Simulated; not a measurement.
Generalised stacking-fault line: BN (wurtzite, the less common polytype), pyramidal I {10-11} plane, cut in the gap of 0.90 Å between B and N layers, slip along 1/3<11-20>

These are PBE (plane waves to 420 eV, PAW) values and carry that method's errors.

One fault in a tilted periodic cell of 32 layers (15.679 Å high, held); atoms relax along the normal alone, which with the held height raises the peaks somewhat. Slip vector 2.554 Å long. k-points: Γ-centred 11×6×2 mesh; occupations: Fermi-Dirac, 0.050 eV; spin polarisation not allowed. Spin-orbit coupling is left out.

```
fraction of slip | γ (mJ/m²)
    0.000 |  0
    0.083 | ### 634
    0.167 | ########### 1988
    0.250 | ################## 3354
    0.333 | ######################## 4493
    0.417 | ############################ 5284
    0.500 | ############################## 5577
    0.583 | ############################ 5284
    0.667 | ######################## 4493
    0.750 | ################## 3354
    0.833 | ########### 1988
    0.917 | ### 633
```

```
Quantity                                                                                            Result
--------------------------------------------------------------------------  ------------------------------
highest fault energy on the line                                            5580 mJ/m² at 0.50 of the slip
inner minima (faults that can rest on this line)                               none on the points computed
steepest rise (ideal shear stress of rigid slip, from neighbouring points)                          64 GPa
pressure of the held cell at the peak                                                             7.96 GPa
```
